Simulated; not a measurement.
The parent structure is Be in the hcp (Mg type) structure (space group P6_3/mmc, No. 194; a = 2.2571 Å, c = 3.5529 Å).

Perturbation: full substitution Be → Hg, then cell and atoms are relaxed.

Levels (PAW): PBEsol (420 eV, scalar-relativistic without spin-orbit coupling); PBEsol+SOC (420 eV, with spin-orbit coupling).

The geometry is relaxed with PBEsol. This hypothetical hcp Hg ends strongly flattened along c, far from ideal close packing (a = 3.473 Å, c = 4.598 Å); real solid mercury is rhombohedral at ambient pressure.

PBEsol pressure: 0.0 GPa

Problem. Predict the pressure from PBEsol+SOC.

Solution. The pressure goes from zero to -1.5 GPa.

Higher levels are single points at the geometry relaxed with the first level. Differences between runs with and without spin-orbit coupling are approximate. Swap products start from the parent's structure and symmetry; they can be hypothetical, and stability was not tested.
